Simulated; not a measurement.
Hypothetical rock salt PdGe, response to strain

Consider PdGe in the rock salt structure (space group Fm-3m, No. 225; a hypothetical phase, not in the database extracts checked).

```yaml
crystal:
  lattice:
    - [0.00000, 2.56413, 2.56413]
    - [2.56413, 0.00000, 2.56413]
    - [2.56413, 2.56413, 0.00000]
  atoms:
    - { symbol: Ge, position: [0.00000, 0.00000, 0.00000] }
    - { symbol: Pd, position: [0.50000, 0.50000, 0.50000] }
```

Cartesian axes are those of the cell as printed.

Strains are applied to the cell and any free atomic positions relax; under biaxial strain the out-of-plane vector relaxes too; under stress the whole cell relaxes.

Level of theory: plane-wave PAW DFT at the PBEsol level (unnamed code 420 eV), scalar-relativistic without spin-orbit coupling.

Notes on the quantities. energy relative to the base: free energy F.

```tsv
change	energy relative to the base	shortest interatomic distance
base	0 meV/atom	256.4 pm
biaxial strain −1.38 %, plane normal [001], relaxed out of plane	[?]	252.9 pm
uniaxial strain ε_yy = −0.96 %	+1.0 meV/atom	254.0 pm
uniaxial stress, 8 GPa compression along z	+17 meV/atom	[?]
uniaxial stress, 0.5 GPa tension along z	+0.1 meV/atom	256.1 pm
```

### Question
What belongs in the blanks?

### Answer

- biaxial strain −1.38 %, plane normal [001], relaxed out of plane, energy relative to the base: +4.1 meV/atom
- uniaxial stress, 8 GPa compression along z, shortest interatomic distance: 245.2 pm

Without a gap, meshes like the base's 16×16×16 leave anisotropic stresses uncertain by several tenths of a GPa, and small strain energies with them. Stability under load was not tested beyond the relaxation. The final runs are not spin-polarised.
